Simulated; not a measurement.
Si on the Al site (broken-bond start) in corundum: one set of geometries, relaxed with PBE, evaluated (PAW, plane waves to 420 eV, 500 eV under r2SCAN) with PBE, r2SCAN.

Details: 120-site cell; 2×2×2 Γ-centred k-points; start: the Al site; started 0.95 Å off site, one bond broken; charged states image-corrected; energies good to tenths of an eV; flagged in the runs: a host whose relaxation on this sampling wasn't shown to rest, a strain field that reaches the edge of the cell.

| quantity | PBE | r2SCAN |
|---|---|---|
| host gap (eV) | 5.85 | 6.73 |
| ε(+1/0) above the VBM (eV), not thermodynamic with either functional | 6.00 | 6.46 |
| ε(0/−1) above the VBM (eV), not thermodynamic with either functional | 5.21 | 5.97 |
| neutral formation energy against fcc Al, silicon (eV) | 5.05 | 5.47 |
| largest moment on one atom at charge 0 (μB) | 0.18 | 0.20 |

PBE narrows the gap by 0.88 eV against r2SCAN, the highest level run, and puts the levels 0.61 eV lower above the valence-band maximum on average. With both functionals ε(+1/0) lies above ε(0/−1), so the neutral charge state is never the most stable one. With PBE, ε(+1/0) also lies above the conduction-band minimum, outside the gap.

The program is a first-principles code.
